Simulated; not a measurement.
ZnSiP2, response to strain

The reference is ZnSiP$_{2}$ in the chalcopyrite structure (space group I-42d, No. 122; a = 5.4185 Å, c = 10.5397 Å). Axes: x, y, z lie along a, b, c of the conventional cell.

Strains are applied to the cell and any free atomic positions relax.

Method: plane-wave PAW DFT at the PBE level (unnamed code 420 eV), no spin-orbit coupling.

Notes on the quantities. energy relative to the base: free energy F; pressure: mean of the normal stresses, compression positive.

| variant | energy relative to the base | shortest interatomic distance | band gap | pressure |
|---|---|---|---|---|
| base | 0 meV/atom | 2.272 Å | 1.36 eV | 0.00 GPa |
| tensor shear ε_xz = +0.80 % | +1.1 meV/atom | 2.266 Å | 1.33 eV | 0.01 GPa |
| tensor shear ε_xz = +1.20 % | +2.4 meV/atom | 2.263 Å | 1.30 eV | 0.02 GPa |
| tensor shear ε_xz = +1.60 % | +4.3 meV/atom | 2.261 Å | 1.27 eV | 0.03 GPa |
| tensor shear ε_xz = +0.40 % | +0.3 meV/atom | 2.269 Å | 1.35 eV | 0.00 GPa |
| tensor shear ε_xz = +2.00 % | ? | ? | ? | 0.04 GPa |

Q: Complete the table.

A: 
- tensor shear ε_xz = +2.00 %, energy relative to the base: +6.7 meV/atom
- tensor shear ε_xz = +2.00 %, shortest interatomic distance: 2.258 Å
- tensor shear ε_xz = +2.00 %, band gap: 1.21 eV

Whether these cells are dynamically stable was not tested.
